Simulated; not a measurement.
Input:

```yaml
crystal:
  lattice:
    - [0.00000, 2.09053, 2.09053]
    - [2.09053, 0.00000, 2.09053]
    - [2.09053, 2.09053, 0.00000]
  atoms:
    - { symbol: O, position: [0.00000, 0.00000, 0.00000] }
    - { symbol: Mg, position: [0.50000, 0.50000, 0.50000] }
```

No spin polarisation.

Level of theory: r2SCAN (PAW, spin-orbit coupling left out), earlier PAW set. Settings: 13×13×13 k-points, 0.05 eV Fermi–Dirac smearing.

Predict the band gap, electron mass, gap character and hole mass.

The band gap is 5.87 eV, the electron mass (principal values) is 0.37 mₑ (at Γ) and the gap character is direct at Γ. The hole mass (degenerate bands, along [100]) is 0.42, 2.1, 2.1 mₑ (at Γ).

The cells carry an imposed strain or load. Effective masses come from finite differences of ±0.01 Å⁻¹. One number stands for values within 4 % of each other. Whether these cells are dynamically stable was not tested. The cell was made from MgO in the rock salt structure (space group Fm-3m, No. 225) by this change: isotropic strain −0.63 %.
